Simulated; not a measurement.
Consider the following.

```yaml
crystal:
  lattice:
    - [0.01551, 2.72172, 2.72172]
    - [2.72172, 0.01551, 2.72172]
    - [2.73723, 2.73723, 0.00000]
  atoms:
    - { symbol: Zn, position: [0.00096, 0.00096, 0.99904] }
    - { symbol: S, position: [0.24904, 0.24904, 0.25096] }
```

No spin polarisation.

Computed with PBE/PAW, no spin-orbit coupling. Γ-centred 10×10×10 mesh, Fermi–Dirac width 0.05 eV.

### Question
Predict the space group.

### Answer
Imm2 (No. 44).

### Question
What is the computed valence-band top at Γ (three highest levels, from the VBM)?

### Answer
0.00, -0.03, -0.06 eV.

### Question
What is the computed pressure (mean of the normal stresses, compression positive)?

### Answer
0.01 GPa.

The levels and masses belong to the bands next to the band gap. The cells carry an imposed strain or load. Whether these cells are dynamically stable was not tested. The cell was made from ZnS in the zinc blende structure (space group F-43m, No. 216) by this change: tensor shear ε_xy = +0.57 %.
